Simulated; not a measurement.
Worked example: self-consistent single point of GaAs (R3m, 2 atoms in the cell) in the unnamed code.

Method: PBEsol, default PAW files made with PBE (plane waves; the unnamed code).

```
GaAs
1.0
    0.00000     2.83913     2.83913
    2.83913     0.00000     2.83913
    2.83913     2.83913     0.00000
Ga As
1 1
Cartesian
  0.02887   0.02887   0.02887
  1.41956   1.41956   1.41956
```

Reference input (self-consistent single point, DFT, PBEsol, plane waves, default PAW files made with PBE): basis.ecutwfc = 30.9 Ry; kpoints.mp_grid.grid = 8 8 8; hamiltonian.xc = pbesol; hamiltonian.pseudopotentials = {kind: paw} (the program's default PAW files); scf.occupations.method = fermi_dirac; scf.occupations.width = 0.0015 Ry. This run's input differs from it in these lines:

Unnamed-code input:
```diff
@@ -11,3 +11,3 @@
 kpoints:
-  mp_grid: { grid: [8, 8, 8] }
+  mp_grid: { grid: [13, 13, 13] }
 hamiltonian:
```

The program printed (abridged):

```
SCF iter   1: F=—  HF=-8556.850470 eV  |F-HF|=—  |Δ(HF+E_count)|=         —  Δρ=3.42e-3  dr2=8.55e-3  ethr=1.77e-3  ⟨swp⟩=6.0  Hψ=19320  notcnv=0
all-band conjugate gradients solve this SCF's bands
preconditioner: auto → none
SCF iter   2: F=—  HF=-8556.847327 eV  |F-HF|=—  |Δ(HF+E_count)|=   3.14e-3  Δρ=1.19e-3  dr2=6.04e-4  ethr=3.05e-5  ⟨swp⟩=2.1  Hψ=7935  notcnv=0
SCF iter   3: F=—  HF=-8556.847366 eV  |F-HF|=—  |Δ(HF+E_count)|=   3.98e-5  Δρ=4.45e-4  dr2=9.44e-5  ethr=2.16e-6  ⟨swp⟩=2.0  Hψ=6919  notcnv=0
SCF iter   4: F=—  HF=-8556.847369 eV  |F-HF|=—  |Δ(HF+E_count)|=   2.60e-6  Δρ=2.14e-4  dr2=1.30e-5  ethr=3.37e-7  ⟨swp⟩=2.0  Hψ=6237  notcnv=0
SCF iter   5: F=—  HF=-8556.847375 eV  |F-HF|=—  |Δ(HF+E_count)|=   5.83e-6  Δρ=3.78e-5  dr2=3.71e-7  ethr=4.65e-8  ⟨swp⟩=2.0  Hψ=6237  notcnv=0
SCF iter   6: F=-8556.847375 eV  HF=-8556.847375 eV  |F-HF|=2.67e-10  |Δ(HF+E_count)|=   3.58e-7  Δρ=3.62e-6  dr2=4.14e-9  ethr=3.57e-10  ⟨swp⟩=5.0  Hψ=17407  notcnv=0
SCF 1 converged in 6 iterations: F = -8556.847375 eV  dr2 = 4.14e-9
Free energy (F): -8556.847375 eV
Internal energy: -8556.847374 eV  (E = F + TS)
E sigma→0 (E₀):  -8556.847375 eV
Entropy (-TS):   -0.000001 eV (-0.000 meV/atom)
Fermi energy:    8.097819 eV
--- Forces (eV/Å), atoms counted from 1 ---
  atom   1  Ga    -0.27899684    -0.27899684    -0.27899684
  atom   2  As     0.27899673     0.27899673     0.27899673
--- Stress (GPa, compression-positive) ---
       -0.600857       0.752768       0.752768
        0.752768      -0.600857       0.752768
        0.752768       0.752768      -0.600857
  P = ⅓ Tr σ = -0.6009 GPa (-6.009 kbar)
  The stress holds the Pulay correction. Without it, at fixed plane waves, as pw.x and ABINIT print it: P = -0.6303 GPa
```

The run converged in 6 iterations. Against the reference run the free energy drops by 2.7 meV/atom, the pressure hardly changes (-0.63 to -0.60 GPa), the largest force moves little (0.484 to 0.483 eV/Å) and the gap on the mesh moves little (0.259 to 0.260 eV).

The starting cell has typed, rounded lattice constants, without a prior relaxation at this level. Its lattice was rescaled by up to half a per cent. One atom was moved a little off its site on purpose. The unnamed code's pressure includes its estimate of the finite-basis (Pulay) stress.
